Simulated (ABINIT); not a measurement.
ABINIT run on Li (Im-3m, 1 atom in the cell): self-consistent single point.

Computed with PBE, PAW (JTH v2.0 PBE PAW) (plane waves; ABINIT 10.0.3).

The change in words: lattice scaled by 0.98. Reference geometry:
```
Li
1.0
   -1.68096     1.68096     1.68096
    1.68096    -1.68096     1.68096
    1.68096     1.68096    -1.68096
Li
1
Direct
  0.00000   0.00000   0.00000
```

Reference input (self-consistent single point, DFT, PBE, plane waves, PAW (JTH v2.0 PBE PAW)): pseudos = [Li.GGA_PBE-JTH.xml]; ecut = 20 Ha; pawecutdg = 40 Ha; pawxcdev = 0; occopt = 7; tsmear = 0.136 eV; ngkpt = 11 11 11; nshiftk = 1; shiftk = 0 0 0; potentials = JTH v2.0 PBE PAW; nband = 7; kptopt = 1. This run's input differs from it in these lines:

```diff
@@ -5,5 +5,5 @@
 rprim
-        -3.1765596956    3.1765596956    3.1765596956
-         3.1765596956   -3.1765596956    3.1765596956
-         3.1765596956    3.1765596956   -3.1765596956
+        -3.1130289930    3.1130289930    3.1130289930
+         3.1130289930   -3.1130289930    3.1130289930
+         3.1130289930    3.1130289930   -3.1130289930
 natom 1
```

Output, abridged:

```
--- !BeginCycle
solver: {iscf: 17, nstep: 100, nline: 4, wfoptalg: 10, }
tolerances: {toldfe: 1.00E-09, }
...

     iter   Etot(hartree)      deltaE(h)  residm     nres2
 ETOT  1  -7.5062738862607    -7.506E+00 6.028E-01 2.508E-01
 ETOT  2  -7.5212874707736    -1.501E-02 7.433E-02 6.230E-02
 ETOT  3  -7.5209949172262     2.926E-04 1.217E-02 2.624E-02
 ETOT  4  -7.5208816956825     1.132E-04 4.790E-04 3.259E-05
 ETOT  5  -7.5208815165083     1.792E-07 1.581E-04 2.520E-05
 ETOT  6  -7.5208814667104     4.980E-08 6.682E-05 4.535E-07
 ETOT  7  -7.5208814651842     1.526E-09 1.527E-03 2.131E-08
 ETOT  8  -7.5208814646175     5.667E-10 4.433E-05 1.350E-09
 ETOT  9  -7.5208814644142     2.033E-10 6.307E-04 3.643E-10
 At SCF step    9, etot is converged :
  for the second time, diff in etot=  2.033E-10 < toldfe=  1.000E-09

 Cartesian components of stress tensor (hartree/bohr^3)
  sigma(1 1)= -5.38412201E-05  sigma(3 2)=  0.00000000E+00
  sigma(2 2)= -5.38412201E-05  sigma(3 1)=  0.00000000E+00
  sigma(3 3)= -5.38412201E-05  sigma(2 1)=  0.00000000E+00

 ----iterations are completed or convergence reached----

 reduced coordinates (array xred) for    1 atoms
       0.000000000000      0.000000000000      0.000000000000
 cartesian forces (eV/Angstrom) at end:
    1     -0.00000000000000    -0.00000000000000    -0.00000000000000
 frms,max,avg= 0.0000000E+00 0.0000000E+00   0.000E+00  0.000E+00  0.000E+00 e/A
 length scales=  1.000000000000  1.000000000000  1.000000000000 bohr
   [... lines left out ...]
 Fermi (or HOMO) energy (hartree) =   0.00587   Average Vxc (hartree)=  -0.26237
   [... lines left out ...]
'-kT*entropy'       : -1.51912939826759E-04
total_energy        : -7.52088590821399E+00
total_energy_eV     : -2.04653713415676E+02
...

-Cartesian components of stress tensor (GPa)         [Pressure=  1.5841E+00 GPa]
- sigma(1 1)= -1.58406312E+00  sigma(3 2)=  0.00000000E+00
- sigma(2 2)= -1.58406312E+00  sigma(3 1)=  0.00000000E+00
- sigma(3 3)= -1.58406312E+00  sigma(2 1)=  0.00000000E+00

 Calculation completed.
```

The run converged in 9 iterations. Against the reference run the free energy rises by 10.7 meV/atom and the pressure from the stress tensor goes from 0.46 to 1.58 GPa. These absolute pressures are rough: the energy rise divided by the volume change gives a clearly higher mean pressure than the two values do. An incomplete plane-wave basis (Pulay stress) can cause such a mismatch, so check the pressure at a higher cutoff.

The starting cell comes from a database of computed structures (which also holds hypothetical and non-ambient phases and stackings), without a prior relaxation at this level. Its lattice was rescaled by a random factor within 2.5 % of one. For this run, on top of that: lattice scaled by 0.98.
